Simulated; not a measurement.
A computed series for KNbO3: pressure series

Consider KNbO3 in the cubic perovskite structure (space group Pm-3m, No. 221; a = 4.0264 Å).

Cell and atoms are relaxed at each pressure.

Levels (PAW): PBE (420 eV, no spin-orbit coupling); r2SCAN (500 eV, scalar-relativistic without spin-orbit coupling).

The base cell above is that of PBE; each level relaxes its own structures.

```csv
case,"band gap, PBE","band gap, r2SCAN"
pressure −2 GPa,1.51 eV,1.92 eV
pressure −1 GPa,1.52 eV,1.94 eV
pressure 0.9 GPa,1.54 eV,1.96 eV
pressure 2.1 GPa,1.55 eV,1.97 eV
pressure 4.5 GPa,1.58 eV,2.00 eV
pressure 9 GPa,1.62 eV,2.05 eV
pressure 15 GPa,1.68 eV,2.10 eV
pressure 22.5 GPa,1.73 eV,2.17 eV
pressure 30 GPa,1.78 eV,2.22 eV
```

PBE lies below r2SCAN in every row, by 0.42 eV to 0.44 eV. They put the cases in the same order.

Load acts through the strain it causes; cell and atoms are relaxed under it. Whether these cells are dynamically stable was not tested. Competing high-pressure phases were not computed. Many cubic perovskites are stable only at high temperature; tilts and polar distortions were not tested. This is not the structure that KNbO3 has at room temperature and ambient pressure.
